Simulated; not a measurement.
Structure of molten Al32O48 (periodic cell): The frame is taken from the liquid, at a set temperature of 3000 K (mean kinetic temperature of the stretch 2891 K), run with the CHGNet potential and a short-range wall. O atoms were pushed apart under 1.9 Å during the dynamics, to hinder bonds among them. The volume is set by the preparation, not predicted. It is a model cell: composition and starting density were chosen by hand, and all elements were melted together. The stretch lasted under a few ps.

```yaml
crystal:
  lattice:
    - [9.61979, 0.00000, 0.00000]
    - [0.00000, 9.61979, 0.00000]
    - [0.00000, 0.00000, 9.61979]
  atoms:
    - { symbol: Al, position: [0.82817, 0.30291, 0.96547] }
    - { symbol: Al, position: [0.78792, 0.02590, 0.45374] }
    - { symbol: Al, position: [0.81263, 0.82086, 0.64690] }
    - { symbol: Al, position: [0.43436, 0.93292, 0.64366] }
    - { symbol: Al, position: [0.18642, 0.21764, 0.45347] }
    - { symbol: Al, position: [0.45933, 0.36524, 0.57351] }
    - { symbol: Al, position: [0.05851, 0.35211, 0.69361] }
    - { symbol: Al, position: [0.74164, 0.33617, 0.46690] }
    - { symbol: Al, position: [0.78997, 0.31899, 0.72220] }
    - { symbol: Al, position: [0.55699, 0.57421, 0.69518] }
    - { symbol: Al, position: [0.68637, 0.02008, 0.86932] }
    - { symbol: Al, position: [0.12282, 0.06801, 0.92647] }
    - { symbol: Al, position: [0.97081, 0.82522, 0.23311] }
    - { symbol: Al, position: [0.44692, 0.62251, 0.37149] }
    - { symbol: Al, position: [0.25960, 0.60349, 0.67613] }
    - { symbol: Al, position: [0.75723, 0.60939, 0.88885] }
    - { symbol: Al, position: [0.27045, 0.70956, 0.13486] }
    - { symbol: Al, position: [0.20905, 0.03035, 0.19553] }
    - { symbol: Al, position: [0.52574, 0.27397, 0.84744] }
    - { symbol: Al, position: [0.10625, 0.50958, 0.39353] }
    - { symbol: Al, position: [0.04274, 0.81799, 0.89028] }
    - { symbol: Al, position: [0.55883, 0.92740, 0.20483] }
    - { symbol: Al, position: [0.06980, 0.27201, 0.15441] }
    - { symbol: Al, position: [0.09208, 0.89136, 0.47522] }
    - { symbol: Al, position: [0.02587, 0.07201, 0.68149] }
    - { symbol: Al, position: [0.58498, 0.36558, 0.22527] }
    - { symbol: Al, position: [0.40479, 0.87641, 0.90785] }
    - { symbol: Al, position: [0.46178, 0.10151, 0.38608] }
    - { symbol: Al, position: [0.76704, 0.64463, 0.28691] }
    - { symbol: Al, position: [0.72049, 0.10974, 0.15642] }
    - { symbol: Al, position: [0.97028, 0.58921, 0.99504] }
    - { symbol: Al, position: [0.40803, 0.51433, 0.98442] }
    - { symbol: O, position: [0.68204, 0.26481, 0.07567] }
    - { symbol: O, position: [0.76618, 0.16104, 0.57571] }
    - { symbol: O, position: [0.45993, 0.45108, 0.74873] }
    - { symbol: O, position: [0.76621, 0.43080, 0.85553] }
    - { symbol: O, position: [0.42871, 0.56115, 0.52707] }
    - { symbol: O, position: [0.53945, 0.09634, 0.23190] }
    - { symbol: O, position: [0.93969, 0.25309, 0.82487] }
    - { symbol: O, position: [0.89902, 0.87124, 0.50495] }
    - { symbol: O, position: [0.93744, 0.02046, 0.90757] }
    - { symbol: O, position: [0.54623, 0.28628, 0.40576] }
    - { symbol: O, position: [0.77559, 0.63648, 0.67415] }
    - { symbol: O, position: [0.38074, 0.88171, 0.11630] }
    - { symbol: O, position: [0.13381, 0.35188, 0.29904] }
    - { symbol: O, position: [0.67653, 0.17924, 0.83762] }
    - { symbol: O, position: [0.57612, 0.98278, 0.49495] }
    - { symbol: O, position: [0.96669, 0.41067, 0.03646] }
    - { symbol: O, position: [0.30068, 0.11641, 0.32311] }
    - { symbol: O, position: [0.35907, 0.20886, 0.53928] }
    - { symbol: O, position: [0.36369, 0.75739, 0.77140] }
    - { symbol: O, position: [0.24021, 0.62896, 0.98055] }
    - { symbol: O, position: [0.63726, 0.97916, 0.03785] }
    - { symbol: O, position: [0.18821, 0.91219, 0.96741] }
    - { symbol: O, position: [0.03058, 0.76534, 0.07927] }
    - { symbol: O, position: [0.56129, 0.75207, 0.27924] }
    - { symbol: O, position: [0.16611, 0.16243, 0.77515] }
    - { symbol: O, position: [0.87001, 0.43591, 0.56964] }
    - { symbol: O, position: [0.41793, 0.46102, 0.16277] }
    - { symbol: O, position: [0.43525, 0.04383, 0.81434] }
    - { symbol: O, position: [0.62204, 0.50065, 0.33898] }
    - { symbol: O, position: [0.04307, 0.07821, 0.49354] }
    - { symbol: O, position: [0.93255, 0.64452, 0.33070] }
    - { symbol: O, position: [0.94164, 0.18613, 0.09253] }
    - { symbol: O, position: [0.13705, 0.90384, 0.29555] }
    - { symbol: O, position: [0.14706, 0.66133, 0.54892] }
    - { symbol: O, position: [0.76603, 0.17493, 0.33247] }
    - { symbol: O, position: [0.56292, 0.62965, 0.87261] }
    - { symbol: O, position: [0.74054, 0.87884, 0.79294] }
    - { symbol: O, position: [0.23893, 0.66346, 0.30281] }
    - { symbol: O, position: [0.16133, 0.38770, 0.53620] }
    - { symbol: O, position: [0.62034, 0.40453, 0.63474] }
    - { symbol: O, position: [0.42082, 0.32096, 0.96036] }
    - { symbol: O, position: [0.92266, 0.69453, 0.84941] }
    - { symbol: O, position: [0.01650, 0.87740, 0.70308] }
    - { symbol: O, position: [0.78042, 0.60153, 0.06159] }
    - { symbol: O, position: [0.18732, 0.14486, 0.06340] }
    - { symbol: O, position: [0.82074, 0.93025, 0.25791] }
    - { symbol: O, position: [0.26853, 0.96195, 0.60452] }
    - { symbol: O, position: [0.12932, 0.49366, 0.76471] }
```

Method: PBE, scalar-relativistic without spin-orbit coupling (plane waves to 420 eV, PAW). Sampling: the zone centre alone; Fermi-Dirac width 0.1 eV; no spin polarisation.

**Question.** What static pressure (without the ions' kinetic part) does the frame have on this sampling and cutoff?

**Answer.** 4.73 GPa

**Question.** Give the DFT forces beside those of the CHGNet potential, and the mean absolute difference of the components.

**Answer.** 
```csv
atom,Fx,Fy,Fz,Fx CHGNet,Fy CHGNet,Fz CHGNet
Al1,2.93,-0.84,3.95,2.74,-0.93,3.54
Al2,-0.33,1.47,-2.10,-0.42,0.73,-1.56
Al3,2.24,-4.42,2.96,1.65,-3.53,2.72
Al4,-0.15,1.53,0.28,-0.19,1.52,0.16
Al5,1.99,-0.13,0.32,1.87,-0.25,0.41
Al6,-2.36,-2.06,-2.60,-2.15,-1.99,-2.45
Al7,0.94,0.79,1.09,0.68,0.40,0.99
Al8,-1.15,-2.08,0.31,-1.39,-1.74,0.07
Al9,-0.53,-1.24,-4.37,-0.56,-0.98,-3.77
Al10,5.32,4.14,-1.00,5.28,4.69,-1.15
Al11,1.01,-4.70,1.72,0.73,-5.28,1.83
Al12,-3.19,2.18,-2.91,-2.75,2.09,-2.88
Al13,-0.69,-0.21,0.60,-0.54,-0.22,1.18
Al14,0.33,1.00,-6.43,0.56,0.94,-6.30
Al15,-1.90,-0.14,1.17,-1.54,0.47,1.10
Al16,-3.72,2.20,-4.09,-3.97,1.84,-4.42
Al17,-0.75,2.15,-0.06,-0.63,2.32,-0.27
Al18,3.26,-1.39,-1.33,2.92,-1.18,-1.06
Al19,0.38,-0.67,-2.81,0.63,-0.53,-3.10
Al20,0.53,3.08,2.60,0.66,2.99,2.45
Al21,-0.78,3.60,-0.97,-0.47,3.06,-1.03
Al22,-1.26,-5.64,-2.56,-1.15,-5.54,-2.22
Al23,0.81,3.40,-2.69,1.28,2.78,-2.17
Al24,2.60,-1.06,5.34,2.04,-0.92,4.65
Al25,0.30,-1.89,2.27,0.46,-1.32,1.90
Al26,-2.77,-1.25,-1.54,-2.70,-1.27,-1.32
Al27,-2.60,1.12,1.28,-2.19,1.04,1.12
Al28,1.15,3.74,6.11,1.66,3.04,5.54
Al29,-5.46,-1.29,-2.64,-5.38,-1.50,-2.63
Al30,3.54,0.40,1.74,2.90,0.05,1.62
Al31,1.59,-0.95,2.30,1.60,-0.96,1.99
Al32,-0.21,-2.23,-1.70,0.19,-1.62,-1.33
O33,-1.27,2.96,1.67,-1.13,2.63,1.15
O34,1.35,1.65,2.73,1.61,1.95,2.85
O35,-9.30,-3.78,3.39,-9.54,-4.45,3.70
O36,-1.47,1.21,0.84,-1.44,0.82,0.71
O37,-0.54,-0.54,4.04,-0.64,-1.17,4.33
O38,0.89,0.01,-1.32,1.00,0.65,-1.48
O39,-0.34,1.29,-4.68,-0.56,1.15,-4.74
O40,-1.92,1.24,-3.91,-1.34,1.29,-3.63
O41,1.29,-1.99,-0.63,1.07,-1.99,-0.67
O42,0.18,0.43,-0.74,0.17,0.58,-0.49
O43,-4.47,1.68,-0.81,-3.75,1.15,-0.40
O44,0.51,-1.04,-0.01,0.15,-0.77,0.04
O45,-0.47,-0.57,-0.33,-0.36,-0.33,-0.30
O46,0.70,6.13,-2.11,0.65,6.42,-1.99
O47,-1.20,-0.98,0.28,-1.47,-0.79,0.18
O48,2.53,2.17,1.34,2.52,2.10,1.24
O49,-3.77,-0.07,-1.18,-3.93,-0.03,-1.33
O50,0.39,0.90,1.13,0.15,0.98,1.07
O51,0.62,0.16,-2.09,0.58,-0.26,-1.73
O52,2.17,-1.60,0.26,1.77,-1.78,0.44
O53,0.65,-0.64,0.88,0.57,-0.46,0.77
O54,2.07,-2.09,-1.74,1.94,-2.28,-1.74
O55,-0.10,-2.54,-0.37,-0.31,-2.41,-0.18
O56,0.92,-0.19,0.99,0.70,0.12,0.82
O57,-1.32,0.23,-2.13,-1.60,0.43,-2.03
O58,1.30,-3.56,-0.38,1.20,-3.43,0.05
O59,1.91,1.73,1.72,1.62,1.73,1.73
O60,2.23,-2.79,-0.08,2.49,-2.66,0.17
O61,4.34,3.18,0.09,3.80,3.36,0.35
O62,0.98,2.35,-0.10,1.02,1.94,-0.14
O63,2.72,0.45,-0.26,2.97,0.47,-0.22
O64,-5.51,-3.69,0.55,-5.79,-3.51,0.28
O65,-2.99,-1.10,0.10,-2.71,-1.18,0.00
O66,-0.69,0.97,-2.47,-0.49,0.77,-2.79
O67,1.22,0.84,-0.75,1.24,0.88,-0.95
O68,0.64,0.45,2.46,0.48,0.64,2.13
O69,-2.17,-0.15,-1.09,-1.90,0.06,-1.03
O70,1.77,-2.28,0.88,1.42,-2.46,0.80
O71,-0.79,-1.37,-0.19,-0.78,-1.21,-0.65
O72,6.63,-3.30,-3.09,6.76,-3.18,-3.12
O73,-3.20,2.13,3.59,-2.60,2.01,2.84
O74,0.60,-2.66,2.20,0.85,-2.52,2.47
O75,1.02,1.44,0.42,0.85,1.68,0.52
O76,0.88,1.03,4.35,1.17,1.15,4.56
O77,1.40,3.45,4.15,1.51,3.50,4.18
O78,-1.19,-0.30,-0.15,-0.76,-0.18,-0.20
O79,-1.97,-1.41,-3.30,-2.34,-1.20,-3.29
O80,1.69,1.97,1.64,1.35,1.61,2.10
```
(forces in eV/Å)
Mean absolute difference 0.235 eV/Å against an r.m.s. DFT component of 2.34 eV/Å.
